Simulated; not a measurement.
Start from PbSe in the rock salt structure (space group Fm-3m, No. 225; a = 6.2178 Å). Axes: x, y, z lie along the cube axes.

Calculations: PBE, no spin-orbit coupling.

Strains are applied to the cell and any free atomic positions relax; under biaxial strain the out-of-plane vector relaxes too.

One change was made to it. Results:

| quantity | base | after |
|---|---|---|
| band gap | 0.43 eV | 0.48 eV |
| pressure (mean of the normal stresses, compression positive) | -0.1 kbar | -7.8 kbar |

Which of these changes matches the shifts?
A. biaxial strain +1.00 %, plane normal [001], relaxed out of plane
B. biaxial strain −2.00 %, plane normal [001], relaxed out of plane
C. biaxial strain +0.50 %, plane normal [001], relaxed out of plane
D. biaxial strain +1.50 %, plane normal [001], relaxed out of plane
E. biaxial strain +3.00 %, plane normal [001], relaxed out of plane

A, biaxial strain +1.00 %, plane normal [001], relaxed out of plane. For comparison, the pressure in the other runs: biaxial strain −2.00 %, plane normal [001], relaxed out of plane gives 19.0 kbar; biaxial strain +3.00 %, plane normal [001], relaxed out of plane gives -20.4 kbar; biaxial strain +1.50 %, plane normal [001], relaxed out of plane gives -11.3 kbar; biaxial strain +0.50 %, plane normal [001], relaxed out of plane gives -4.1 kbar.

With Pb present, leaving out spin-orbit coupling can change the band edges. Stability against distortions was not tested.
